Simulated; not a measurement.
# Response to strain in ZnO

The parent structure is ZnO in the wurtzite structure (space group P6_3mc, No. 186; a = 3.2795 Å, c = 5.2937 Å). Axes: x lies along a and z along c of the hexagonal cell.

Strains are applied to the cell and any free atomic positions relax; under biaxial strain the out-of-plane vector relaxes too.

Computed with PBE, PAW, 420 eV (no spin-orbit coupling).

Candidates:
(a) biaxial strain −2.40 %, plane normal [001], relaxed out of plane
(b) biaxial strain −1.80 %, plane normal [001], relaxed out of plane
(c) biaxial strain −0.60 %, plane normal [001], relaxed out of plane

Notes on the quantities. in-plane stress: mean in-plane stress (compression positive).

Q: Order them by in-plane stress, highest first.

A: (a) biaxial strain −2.40 %, plane normal [001], relaxed out of plane (+5.2 GPa), (b) biaxial strain −1.80 %, plane normal [001], relaxed out of plane (+3.9 GPa), (c) biaxial strain −0.60 %, plane normal [001], relaxed out of plane (+1.3 GPa)

Whether these cells are dynamically stable was not tested.
